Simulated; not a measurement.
Subject: the energy of the reaction as written. Reaction: 4 cell B + 1/2 O2 (gas) → cell A. Negative: the products are lower in energy.

Cell A: a layer of SnO (P4/nmm), 17 atoms, square cell of 7.67 Å (58.9 Å²), symmetry P4mm, 4.0 Å thick under 16 Å of vacuum, in-plane vectors held at the crystal's; planes from bottom to top: Sn4 | O8 | Sn4 | O, its two faces unlike (dipole correction applied); added, foreign or displaced atoms, above the top plane: O bound to 1 Sn at 1.86 Å; spin state with PBE: run without spin, k-point mesh 4×4×1.
```yaml
crystal:
  lattice:
    - [7.67349, 0.00000, 0.00000]
    - [0.00000, 7.67349, 0.00000]
    - [0.00000, 0.00000, 20.17589]
  atoms:
    - { symbol: O, position: [0.00000, 0.00018, 0.45247] }
    - { symbol: O, position: [0.24982, 0.25000, 0.45247] }
    - { symbol: Sn, position: [0.00000, 0.25000, 0.50017] }
    - { symbol: Sn, position: [0.25548, 0.99452, 0.39623] }
    - { symbol: O, position: [0.00000, 0.49982, 0.45247] }
    - { symbol: O, position: [0.25044, 0.75000, 0.45628] }
    - { symbol: Sn, position: [0.00000, 0.75000, 0.51631] }
    - { symbol: Sn, position: [0.25548, 0.50548, 0.39623] }
    - { symbol: O, position: [0.50000, 0.99956, 0.45628] }
    - { symbol: O, position: [0.75018, 0.25000, 0.45247] }
    - { symbol: Sn, position: [0.50000, 0.25000, 0.51631] }
    - { symbol: Sn, position: [0.74452, 0.99452, 0.39623] }
    - { symbol: O, position: [0.50000, 0.50044, 0.45628] }
    - { symbol: O, position: [0.74956, 0.75000, 0.45628] }
    - { symbol: Sn, position: [0.50000, 0.75000, 0.51624] }
    - { symbol: Sn, position: [0.74452, 0.50548, 0.39623] }
    - { symbol: O, position: [0.00000, 0.25000, 0.59254] }
```

Cell B: a layer of SnO (P4/nmm), 4 atoms, square cell of 3.84 Å (14.7 Å²), symmetry P4/nmm, 2.4 Å thick under 16 Å of vacuum, in-plane vectors held at the crystal's; planes from bottom to top: Sn | O2 | Sn; all atoms within 0.5 Å of the crystal's sites, so no reconstruction; spin state with PBE: run without spin, k-point mesh 8×8×1.
```yaml
crystal:
  lattice:
    - [3.83675, 0.00000, 0.00000]
    - [0.00000, 3.83675, 0.00000]
    - [0.00000, 0.00000, 18.30462]
  atoms:
    - { symbol: O, position: [0.00000, 0.00000, 0.50000] }
    - { symbol: O, position: [0.50000, 0.50000, 0.50000] }
    - { symbol: Sn, position: [0.00000, 0.50000, 0.56427] }
    - { symbol: Sn, position: [0.50000, 0.00000, 0.43573] }
```

Reference: an isolated O2 molecule (triplet) in a box of 11 × 11 × 13 Å.

All numbers come from an electronic-structure code, plane waves with PAW, the program's default PAW set, cutoff 420 eV, 500 eV for r2SCAN. The structures are at rest with PBE+D3(BJ), within the held lattices; other levels are single points on them. HSE06 runs on coarser k-point meshes, mended by the PBE difference between the two meshes. Neutral cells; Fermi-Dirac smearing of at most 0.05 eV in the solids, energies taken to zero width. The lattices are those relaxed with PBE+D3(BJ), so at other levels the solids can be strained, which adds to the spread. A dispersion term (D3(BJ), or D4 for r2SCAN) was computed beside these levels and is taken off wherever the name lacks it. Nuclei at rest; no vibrational terms. No structure search was made; lower ones may exist. Spin-orbit coupling is left out. No correction for cell size. Cell A has symmetry P4mm and got no random move, so less symmetric positions, which may lie lower, weren't tried.

Problem. What value does HSE06 give?

Solution. -0.32 eV, for 4 cell B + 1/2 O2 (gas) → cell A.

Problem. How does the value move with the functional?

Solution. 
```tsv
Method	value (eV)	less HSE06
PBE	-0.44	-0.12
PBE+D3(BJ)	-0.52	-0.20
r2SCAN	-0.44	-0.12
r2SCAN+D4	-0.48	-0.16
```

The levels span 0.20 eV, from PBE+D3(BJ) (-0.52) to HSE06 (-0.32).
